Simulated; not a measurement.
Base system: BaTiO3 in the cubic perovskite structure (space group Pm-3m, No. 221; a = 4.019 Å).

The change: every lattice vector is shortened by 2.03 %; the atoms relax in the strained cell.

Levels (PAW): PBE (420 eV, no spin-orbit coupling); PBE+SOC (420 eV, with spin-orbit coupling).

The geometry is relaxed with PBE.

| Item | Value |
|---|---|
| PBE band gap | 1.92 eV |
| PBE gap character | indirect, R → Γ |

With PBE+SOC at the same geometry, the band gap drops by 0.02 eV (1.92 eV → 1.90 eV); the gap stays indirect, R → Γ, though the direct gap at Γ is now almost equal to it (also 1.90 eV); the electron mass (degenerate bands, along [100]) amounts to 0.39, 1.1 mₑ (at Γ); the hole mass (degenerate bands, along [100]) comes out as 0.78, 2.2 mₑ (at R).

Single points use the geometry relaxed with PBE. The spin-orbit shifts are approximate. Masses are band curvatures over ±0.01 Å⁻¹ around the edge. Stability against distortions was not tested. The runs without spin-orbit coupling are not spin-polarised. Many cubic perovskites are stable only at high temperature; tilts and polar distortions were not tested. This is not the structure that BaTiO3 has at room temperature and ambient pressure.
